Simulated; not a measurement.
Start of a relaxation of cubic KTaO3 (0 0 1) on zinc-blende GaP (0 0 1) (film strained to the substrate, started from cuts of the bulks and a machine-learned relaxation; slabs Ga5P6 and K2Ta3O8, which can lie off the formulas), prepared with a machine-learned potential:

```yaml
crystal:
  lattice:
    - [3.89423, 0.00000, 0.01399]
    - [0.00000, 3.89423, -0.06260]
    - [0.74397, -0.74817, 27.21163]
  atoms:
    - { symbol: Ga, position: [0.99837, 0.96363, 0.19901] }
    - { symbol: Ga, position: [0.42828, 0.43425, 0.09085] }
    - { symbol: Ga, position: [0.94738, 0.03485, 0.40070] }
    - { symbol: Ga, position: [0.46281, 0.50066, 0.29958] }
    - { symbol: Ga, position: [0.43534, 0.56008, 0.50251] }
    - { symbol: P, position: [0.97728, 0.45043, 0.14931] }
    - { symbol: P, position: [0.77112, 0.92838, 0.07449] }
    - { symbol: P, position: [0.95231, 0.51893, 0.34993] }
    - { symbol: P, position: [0.48235, 0.98459, 0.24960] }
    - { symbol: P, position: [0.92443, 0.60853, 0.55207] }
    - { symbol: P, position: [0.43773, 0.04618, 0.45001] }
    - { symbol: K, position: [0.43842, 0.14466, 0.71994] }
    - { symbol: Ta, position: [0.94914, 0.61911, 0.63934] }
    - { symbol: O, position: [0.45316, 0.62597, 0.65114] }
    - { symbol: O, position: [0.95990, 0.12536, 0.65103] }
    - { symbol: O, position: [0.93725, 0.64740, 0.72804] }
    - { symbol: K, position: [0.40535, 0.19068, 0.87825] }
    - { symbol: Ta, position: [0.92281, 0.66700, 0.79670] }
    - { symbol: O, position: [0.42090, 0.66977, 0.80656] }
    - { symbol: O, position: [0.92136, 0.16990, 0.80651] }
    - { symbol: O, position: [0.90372, 0.69288, 0.88446] }
    - { symbol: Ta, position: [0.88744, 0.71568, 0.95292] }
    - { symbol: O, position: [0.38551, 0.71406, 0.96424] }
    - { symbol: O, position: [0.88785, 0.21695, 0.96152] }
```

The numbers are results of PBE (plane waves to 420 eV, PAW), not measurements. Spin–orbit coupling is left out; the runs are not spin-polarised. Its k-point mesh 6×6×1, Fermi–Dirac width 0.05 eV.

Held fixed: cell quantities a, b, gamma; free forces relaxed under 0.04 eV/Å.

Task: What does it relax into, and how much energy is released?

Result: The energy falls by 1.039 eV, and the end has space group P1.

```yaml
crystal:
  lattice:
    - [3.89323, 0.00172, 0.08897]
    - [0.00070, 3.89301, -0.11576]
    - [1.26697, -1.11729, 27.33219]
  atoms:
    - { symbol: Ga, position: [0.13027, 0.90796, 0.20137] }
    - { symbol: Ga, position: [0.68226, 0.35572, 0.09898] }
    - { symbol: Ga, position: [0.03050, 0.00940, 0.40362] }
    - { symbol: Ga, position: [0.58009, 0.45865, 0.30251] }
    - { symbol: Ga, position: [0.48076, 0.56085, 0.50597] }
    - { symbol: P, position: [0.15641, 0.38273, 0.15124] }
    - { symbol: P, position: [0.70836, 0.83156, 0.05068] }
    - { symbol: P, position: [0.05548, 0.48433, 0.35295] }
    - { symbol: P, position: [0.60544, 0.93358, 0.25214] }
    - { symbol: P, position: [0.95732, 0.58334, 0.55418] }
    - { symbol: P, position: [0.50610, 0.03489, 0.45379] }
    - { symbol: K, position: [0.37526, 0.16867, 0.72631] }
    - { symbol: Ta, position: [0.91171, 0.63222, 0.65374] }
    - { symbol: O, position: [0.41156, 0.63131, 0.64984] }
    - { symbol: O, position: [0.90814, 0.13238, 0.65339] }
    - { symbol: O, position: [0.87470, 0.66942, 0.72762] }
    - { symbol: K, position: [0.30159, 0.24453, 0.87855] }
    - { symbol: Ta, position: [0.83855, 0.70652, 0.80230] }
    - { symbol: O, position: [0.33869, 0.70690, 0.80235] }
    - { symbol: O, position: [0.83894, 0.20683, 0.80256] }
    - { symbol: O, position: [0.80205, 0.74400, 0.87715] }
    - { symbol: Ta, position: [0.76669, 0.78036, 0.95091] }
    - { symbol: O, position: [0.26499, 0.78136, 0.95248] }
    - { symbol: O, position: [0.76438, 0.28238, 0.95407] }
```
